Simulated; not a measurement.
Start of a relaxation of a bare Pd wire along [110], 9 atoms a period:

```
CELL_PARAMETERS angstrom
     17.00000     0.00000     0.00000
      0.00000    19.00000     0.00000
      0.00000     0.00000     2.78600
ATOMIC_POSITIONS crystal
  Pd 0.33612 0.50000 0.00000
  Pd 0.41806 0.39632 0.50000
  Pd 0.41806 0.60368 0.50000
  Pd 0.50000 0.29263 0.00000
  Pd 0.50000 0.50000 0.00000
  Pd 0.50000 0.70737 0.00000
  Pd 0.58194 0.39632 0.50000
  Pd 0.58194 0.60368 0.50000
  Pd 0.66388 0.50000 0.00000
```

Computed with PBE (plane waves to 420 eV, PAW). Mesh 1×1×22. No spin polarisation, so a magnetic state wasn't tested. Periodic along z alone, with about 11 Å of vacuum beside it. An idealised model, cut from the bulk lattice. Fermi–Dirac width 0.05 eV. Atoms and the period are free.

**Question.** What does it relax into, and how much energy is released?

**Answer.** The free energy falls by 0.339 eV a period.

```
CELL_PARAMETERS angstrom
     17.00000     0.00000     0.00000
      0.00000    19.00000     0.00000
      0.00000     0.00000     2.68033
ATOMIC_POSITIONS crystal
  Pd 0.33514 0.50000 0.00000
  Pd 0.41333 0.39807 0.50000
  Pd 0.41333 0.60193 0.50000
  Pd 0.50000 0.30228 0.00000
  Pd 0.50000 0.50000 0.00000
  Pd 0.50000 0.69772 0.00000
  Pd 0.58667 0.39807 0.50000
  Pd 0.58667 0.60193 0.50000
  Pd 0.66486 0.50000 0.00000
```
